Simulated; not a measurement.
## What biaxial strain −2.50 %, plane normal [001], relaxed out of plane does to Nb

The reference is Nb in the bcc (W type) structure (space group Im-3m, No. 229; a = 3.311 Å; relaxed with 0.1 eV smearing). Axes: x, y, z lie along the cube axes.

Now apply this change: biaxial strain −2.50 %, plane normal [001], relaxed out of plane (Cartesian); in-plane vectors clamped, the third vector and the atoms free.

Computed with PBE (plane waves to 420 eV, PAW, no spin-orbit coupling). Settings: 28×28×28 k-points, 0.1 eV Fermi–Dirac smearing.

```csv
quantity,base,changed,shift
volume per atom,18.16 Å³,17.73 Å³,-0.43 Å³
space group,Im-3m (No. 229),I4/mmm (No. 139),–
shortest interatomic distance,2.868 Å,2.847 Å,-0.021 Å
energy relative to the base (free energy F),0 meV/atom,+18 meV/atom,+18 meV/atom
"pressure (mean of the normal stresses, compression positive)",0.0 GPa,4.4 GPa,+4.4 GPa
band gap,zero,zero,–
out-of-plane strain,–,+2.72 %,–
ratio −ε⊥/ε∥,–,1.09,–
```

Stability against distortions was not tested. All final runs are without spin polarisation.

The program is an electronic-structure code.
